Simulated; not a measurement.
A relaxation of the atoms of HfO₂ (P2_1/c, 12 atoms in the cell) with the program.

Method of the run: PBEsol, PAW files made with PBE (plane waves).

```
HfO2
1.0
    5.01777     0.00000     0.00000
    0.00000     5.07338     0.00000
   -0.86302     0.00000     5.12491
Hf O
4 8
Direct
  0.27614   0.45806   0.70791
  0.72386   0.54194   0.29209
  0.72386   0.95806   0.79209
  0.27614   0.04194   0.20791
  0.44800   0.74253   0.97858
  0.55200   0.25747   0.02142
  0.55200   0.24253   0.52142
  0.44800   0.75747   0.47858
  0.06836   0.33076   0.34625
  0.93164   0.66924   0.65375
  0.93164   0.83076   0.15375
  0.06836   0.16924   0.84625
```

Reference input (self-consistent single point, DFT, PBEsol, plane waves, PAW files made with PBE): kpoints.mp_grid.grid = 3 3 3; hamiltonian.xc = pbesol; hamiltonian.pseudopotentials = {kind: paw} (the program's default PAW files); scf.occupations.method = fixed. This run's input differs from it in these lines:

```diff
@@ -30,2 +30,3 @@
     method: fixed
+relax: {}
 output:
```

Output, abridged:

```
   [... SCF lines of the steps left out ...]
relax step   1: F+E_penalty+E_count = -66903.94920103 eV  Δ(F+E_penalty+E_count) = +0.000e0 eV  max|allowed force component| = 4.453e-1 eV/Å  Δτ_max = 0.0000 Å  (10 SCF iters, dr2 threshold 2.50e-6 eV, accepted)
relax step   2: F+E_penalty+E_count = -66903.97530205 eV  Δ(F+E_penalty+E_count) = -2.610e-2 eV  max|allowed force component| = 1.597e-1 eV/Å  Δτ_max = 0.0243 Å  (6 SCF iters, dr2 threshold 1.24e-5 eV, accepted)
   [... lines left out ...]
relax step   5: F+E_penalty+E_count = -66904.02370766 eV  Δ(F+E_penalty+E_count) = -1.703e-2 eV  max|allowed force component| = 4.102e-2 eV/Å  Δτ_max = 0.0758 Å  (5 SCF iters, dr2 threshold 1.35e-5 eV, accepted)
relax step   6: F+E_penalty+E_count = -66904.02402223 eV  Δ(F+E_penalty+E_count) = -3.146e-4 eV  max|allowed force component| = 3.432e-3 eV/Å  Δτ_max = 0.0027 Å  (6 SCF iters, dr2 threshold 1.05e-7 eV, accepted)
relax step   7: F+E_penalty+E_count = -66904.02402224 eV  Δ(F+E_penalty+E_count) = -8.353e-9 eV  max|allowed force component| = 3.412e-3 eV/Å  Δτ_max = 0.0000 Å  (2 SCF iters, accepted)
the relaxation is at rest under the 4 symmetry operations that the run kept from its start: a minimum is not shown …
Stability not checked: this state was not tested for a lower state beside it, because too few of the mixer's solves of this state at the end of the SCF gave a …
Free energy (F): -66904.024022 eV
Internal energy: -66904.024022 eV  (E = F + TS)
E sigma→0 (E₀):  -66904.024022 eV
Fermi energy:    13.838141 eV
--- Forces (eV/Å), atoms counted from 1 ---
  atom   1  Hf     0.00100270     0.00316690     0.00341212
  atom   2  Hf    -0.00100270    -0.00316690    -0.00341212
   [... lines left out ...]
    - { symbol: O, position: [0.08057725270328828, 0.3552707856101099, 0.3259341391461259] }
    - { symbol: O, position: [0.9194227472967117, 0.6447292143898898, 0.6740658608538739] }
    - { symbol: O, position: [0.9194227472967118, 0.8552707856101102, 0.174065860853874] }
    - { symbol: O, position: [0.08057725270328829, 0.14472921438989003, 0.8259341391461259] }
```

The run converged. 

Summary of the result:
```
Property                                                   Value
------------------------------------------------  --------------
Free energy E − TS (on the zero of these files)   -66904.0240 eV
Top of the valence band (on the code's own zero)        13.84 eV
Gap on the k-point mesh                                  4.29 eV
Pressure                                               11.06 GPa
Largest force (vector length)                         0.005 eV/Å
Relaxation steps                                               7
```

The starting cell comes from a database of computed structures (which also holds hypothetical and non-ambient phases and stackings), without a prior relaxation at this level. Its lattice was rescaled by a random factor within 2.5 % of one. Spin-orbit coupling is off. The relaxation keeps the symmetry of its start, so its end need not be a minimum. The program's pressure includes its estimate of the finite-basis (Pulay) stress. Without the estimate this run gives 10.47 GPa.

Keys are those of the program.
